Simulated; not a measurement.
An input (PBEsol, PAW, 420 eV (no spin-orbit coupling)):

Input:
```yaml
crystal:
  lattice:
    - [-3.2725606156, 3.2725606156, 3.2725606156]
    - [3.2725606156, -3.2725606156, 3.2725606156]
    - [3.2725606156, 3.2725606156, -3.2725606156]
  atoms:
    - { symbol: N, position: [0.5614872456, 0.5614872456, 0.5614872456] }
    - { symbol: N, position: [0.4385127544, 0.5, 0] }
    - { symbol: N, position: [0.5, 0, 0.9385127544] }
    - { symbol: N, position: [0, 0.4385127544, 0.5] }
    - { symbol: N, position: [0.9385127544, 0.5, 0] }
    - { symbol: N, position: [0.0614872456, 0.0614872456, 0.0614872456] }
    - { symbol: N, position: [0, 0.9385127544, 0.5] }
    - { symbol: N, position: [0.5, 0, 0.4385127544] }
    - { symbol: Si, position: [0.25, 0.125, 0.875] }
    - { symbol: Si, position: [0.875, 0.25, 0.125] }
    - { symbol: Si, position: [0.75, 0.375, 0.625] }
    - { symbol: Si, position: [0.625, 0.75, 0.375] }
    - { symbol: Si, position: [0.125, 0.875, 0.25] }
    - { symbol: Si, position: [0.375, 0.625, 0.75] }
basis: { ecutwfc: 420, ecutrho_ratio: 4, xc_grid: 2, fft_grid_basis: typed }
kpoints: { mp_grid: { grid: [6, 6, 6] } }
hamiltonian:
  xc: pbesol
  dispersion: none
  pseudopotentials: { kind: paw }
scf: { occupations: { method: fermi_dirac, width: 0.05 }, convergence: { dr2_threshold: 0.0000000014 } }
relax: { f_tol: 0.005, max_steps: 50 }
output: { forces: true, stress: true }
checkpoint: { write: state.ck, write_every: 1000 }
```

### Question
Which symmetry and how many k-points will the program report, and about how many plane waves at Γ?

### Answer
Space group I-43d (ITA 220) with 24 operations, k-points 16 of 216, and 2731 plane waves at Γ.

### Question
And the final pressure?

### Answer
-10.07 GPa (compression positive).

The cells carry an imposed strain or load. No phonon test of stability was made. The cell was made from Si₃N₄ (a hypothetical cubic polymorph, space group I-43d, No. 220, not the known α, β or spinel γ phase; relaxed to near zero pressure) by this change: isotropic strain +1.40 %.
